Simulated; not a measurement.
## Al2CdS4, response to strain

Consider Al2CdS4 (space group I-4, No. 82).

```
Al2CdS4
1.0
   -2.76063     2.76063     5.07689
    2.76063    -2.76063     5.07689
    2.76063     2.76063    -5.07689
Al Cd S
2 1 4
Cartesian
  0.00000   0.00000   5.07689
  2.76063   0.00000   2.53844
  0.00000   0.00000   0.00000
  4.01891   1.48044   1.38130
 -1.25828   1.28019   6.45819
  1.48044   1.50236  -1.38130
  1.28019   1.25828   3.69559
```

Cartesian axes are those of the cell as printed.

Strains are applied to the cell and any free atomic positions relax.

All numbers come from an electronic-structure code, PBEsol, PAW, cutoff 420 eV, no spin-orbit coupling.

Notes on the quantities. energy relative to the base: free energy F.

```json
[
 {"uniaxial strain ε_xx (%)": "0", "energy relative to the base (meV/atom)": "0.0"},
 {"uniaxial strain ε_xx (%)": "0.75", "energy relative to the base (meV/atom)": "0.2"},
 {"uniaxial strain ε_xx (%)": "1.5", "energy relative to the base (meV/atom)": "0.9"},
 {"uniaxial strain ε_xx (%)": "2.25", "energy relative to the base (meV/atom)": "?"},
 {"uniaxial strain ε_xx (%)": "3", "energy relative to the base (meV/atom)": "3.6"}
]
```

Problem. Fit ΔE = Aε² + Bε³ (ε in %) to the rows shown and predict the withheld row.

Solution. Least squares on the printed values gives A = 0.393 and B = 0.0025 meV/atom (largest residual 0.0 meV/atom); this predicts 2.0 meV/atom, and the run gives 2.0 meV/atom, in agreement.

Stability against distortions was not tested.
